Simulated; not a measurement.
Consider the energy of configuration A over configuration B. The value is E(A) − E(B).

Cell A: a slab of composition AlIn24Sb16As8 built on InSb (zinc blende, F-43m) (110), with 32 atoms on that crystal's sites, 49 atoms, rectangular cell of 13.27 × 9.38 Å (124.5 Å²), symmetry Pm within 0.02 Å, 12.5 Å thick under 15 Å of vacuum, in-plane vectors held at the crystal's; planes from bottom to top: Sb4 | In4 | In4Sb4 × 3 | In4As4 | AlIn3 | As4 | In, its two faces unlike (dipole correction applied); foreign atoms: AlAs3, of which two As are each bound to 2 In at 2.70–2.81 Å and the third to further In; As bound to 4 In at 2.73–3.02 Å; As bound to 4 In at 2.69–2.76 Å; As bound to 4 In at 2.73–3.01 Å; As bound to 4 In at 2.64–2.77 Å; As bound to 4 In at 2.72–2.80 Å; spin state with PBE: no moments, k-point mesh 2×3×1.
```
CELL_PARAMETERS angstrom
     13.27159     0.00000     0.00000
      0.00000     9.38443     0.00000
      0.00000     0.00000    27.73054
ATOMIC_POSITIONS crystal
  In 0.01110 0.87414 0.37141
  In 0.22315 0.12402 0.31098
  In 0.00416 0.37422 0.54562
  In 0.25795 0.62512 0.46184
  In 0.96801 0.87407 0.68036
  In 0.24498 0.12342 0.62647
  Sb 0.11713 0.37410 0.28235
  Sb 0.38551 0.12455 0.37764
  Sb 0.13086 0.87415 0.45937
  Sb 0.38305 0.62409 0.54605
  As 0.12766 0.37409 0.62813
  As 0.37143 0.13337 0.70539
  In 0.01147 0.37412 0.37334
  In 0.22311 0.62423 0.31095
  In 0.01085 0.87415 0.54581
  In 0.25796 0.12317 0.46189
  Al 0.96752 0.37421 0.67620
  In 0.24501 0.62492 0.62641
  Sb 0.11868 0.87415 0.28091
  Sb 0.38550 0.62374 0.37760
  Sb 0.13175 0.37415 0.46129
  Sb 0.38304 0.12422 0.54609
  As 0.13505 0.87419 0.62528
  As 0.37158 0.61481 0.70528
  In 0.51079 0.87414 0.37284
  In 0.72190 0.12475 0.31112
  In 0.51155 0.37415 0.54395
  In 0.75993 0.62514 0.46177
  In 0.46386 0.87426 0.68037
  In 0.74717 0.12652 0.63242
  Sb 0.61649 0.37414 0.28092
  Sb 0.88573 0.12420 0.37714
  Sb 0.63254 0.87415 0.46004
  Sb 0.87867 0.62689 0.54800
  As 0.63504 0.37409 0.62349
  As 0.88644 0.14181 0.70322
  In 0.51169 0.37414 0.37202
  In 0.72193 0.62350 0.31114
  In 0.51270 0.87416 0.54659
  In 0.75994 0.12315 0.46174
  In 0.47035 0.37393 0.67719
  In 0.74708 0.62175 0.63248
  Sb 0.61653 0.87411 0.28203
  Sb 0.88575 0.62406 0.37716
  Sb 0.63444 0.37414 0.45880
  Sb 0.87874 0.12146 0.54796
  As 0.63556 0.87417 0.62677
  As 0.88627 0.60646 0.70327
  In 0.23073 0.37471 0.73063
```

Cell B: a slab of composition AlIn24Sb16As8 built on InSb (zinc blende, F-43m) (110), with 33 atoms on that crystal's sites, 49 atoms, rectangular cell of 13.27 × 9.38 Å (124.5 Å²), symmetry P1 within 0.02 Å, 12.2 Å thick under 16 Å of vacuum, in-plane vectors held at the crystal's; planes from bottom to top: Sb4 | In4 | In4Sb4 × 3 | In4As4 | In3 | AlInAs4, its two faces unlike (dipole correction applied); foreign atoms: AlAs3, of which two As are each bound to 2 In at 2.72–2.74 Å and the third to further In; As bound to 4 In at 2.70–2.75 Å; As bound to 4 In at 2.64–2.83 Å; two times As bound to 3 In at 2.71–2.73 Å; As bound to 4 In at 2.69–3.00 Å; spin state with PBE: no moments, k-point mesh 2×3×1.
```xyz
49
Lattice="13.2716 0.0000 0.0000 0.0000 9.3844 0.0000 0.0000 0.0000 27.7305" Properties=species:S:1:pos:R:3 pbc="T T T"
In     0.1814     8.2058    10.2740
In     2.9917     1.1611     8.5968
In    -0.0392     3.5037    14.9719
In     3.4624     5.8825    12.7932
In    -0.4685     8.2122    18.8629
In     3.2682     1.0870    17.2473
Sb     1.5907     3.5140     7.8063
Sb     5.1483     1.1666    10.4400
Sb     1.7583     8.2057    12.7188
Sb     5.1447     5.8769    15.1089
As     1.7562     3.5091    17.3695
As     4.6449     1.4575    19.5878
In     0.1759     3.5134    10.3175
In     2.9921     5.8651     8.6028
In     0.1325     8.1994    15.0925
In     3.4625     1.1449    12.7804
In    -0.5724     3.5169    18.8432
In     3.2658     5.9235    17.2683
Sb     1.6016     8.2043     7.7611
Sb     5.1463     5.8587    10.4499
Sb     1.7972     3.5133    12.7567
Sb     5.1480     1.1524    15.0934
As     1.7328     8.2009    17.3072
As     4.6260     5.5352    19.6158
In     6.8221     8.2038    10.3339
In     9.6142     1.1749     8.6189
In     6.8212     3.5159    15.1257
In    10.0895     5.8639    12.7744
In     6.4652     8.1882    19.9144
In     9.8410     1.0652    17.5079
Sb     8.2127     3.5140     7.7855
Sb    11.7884     1.1663    10.4516
Sb     8.4093     8.2023    12.7679
Sb    11.6362     5.8919    15.1876
As     8.4388     3.5173    17.3456
As    11.5806     1.1610    19.5855
In     6.8193     3.5137    10.3132
In     9.6149     5.8529     8.6171
In     6.8761     8.2065    15.2226
In    10.0869     1.1575    12.7760
In     6.2701     3.5088    18.8535
In     9.8460     5.9691    17.5053
Sb     8.2216     8.2059     7.8086
Sb    11.7889     5.8606    10.4493
Sb     8.4292     3.5118    12.7301
Sb    11.6331     1.1211    15.1894
As     8.2806     8.2069    17.5204
As    11.5841     5.8748    19.5836
Al     3.3507     3.4899    19.3292
```

Plane-wave PAW calculations with the program, its default PAW set, cutoff 420 eV, 500 eV for r2SCAN. The structures are at rest with PBE, within the held lattices; other levels are single points on them. Neutral cells; Fermi-Dirac smearing of at most 0.05 eV in the solids, energies taken to zero width. The lattices are those relaxed with PBE or held as stated, so at other levels the solids can be strained, which adds to the spread. Larger cells are relaxed from a start prepared with the learned potential CHGNet, on a coarser mesh till forces fall under 0.03 eV/Å, which some starts already meet. A dispersion term (D3(BJ), or D4 for r2SCAN) was computed beside these levels and is taken off wherever the name lacks it. The PAW files were made for PBE and serve at the other functionals too. Space groups of crystals are read within 0.01 Å. Static lattices, no vibrational contributions. Cells are local rest points, mostly with their start's symmetry. Spin-orbit coupling is left out. Values are for these cell sizes. Cell A has symmetry Pm within 0.02 Å and got no random move, so less symmetric positions, which may lie lower, weren't tried.

Question: What value does r2SCAN give?

Answer: -0.26 eV for A less B, so A lies lower.

Question: List the value at the remaining levels and say how far they part.

Answer: 
```json
[
 {"Functional": "PBE", "value (eV)": "-0.26", "less r2SCAN": "0.00"}
]
```

The levels shown span only 0.00 eV, too little to tell them apart.
